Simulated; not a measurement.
zinc blende BP, (110) cell, strained to AlN (held in plane at the lattice of AlN): strain -3.19 and -3.20 % in plane, +0.96 % along the normal after relaxing.

```
CELL_PARAMETERS angstrom
      3.11347     0.00000     0.00000
      0.00000     4.40308     0.00000
      0.00000     0.00000     3.24716
ATOMIC_POSITIONS crystal
  B  0.00000 0.99778 0.00000
  P  0.50000 0.25222 0.00000
  B  0.50000 0.49778 0.50000
  P  0.00000 0.75222 0.50000
```

Methods: PBE (plane waves to 420 eV, PAW); HSE06 (plane waves to 420 eV, PAW). Geometries and values that name no level are of the first. Scalar-relativistic, without spin–orbit coupling; PBE gaps are too small against experiment. Its k-point mesh 10×7×9, Fermi–Dirac width 0.01 eV. HSE06 ran on meshes of its own (6×5×6); its edges and gaps are taken over the mesh and over extra points off it, mostly where PBE has its edges.

All levels ran on one geometry.

```tsv
level	mesh	gap (eV)	valence edge over the mean potential (eV)	conduction edge (eV)
PBE	10×7×9	0.62	8.11	8.73
HSE06	6×5×6	___	___	___
```

**Question.** Complete the blanks.

**Answer.** 
- HSE06, gap (eV): 1.33
- HSE06, valence edge over the mean potential (eV): 7.69
- HSE06, conduction edge (eV): 9.02
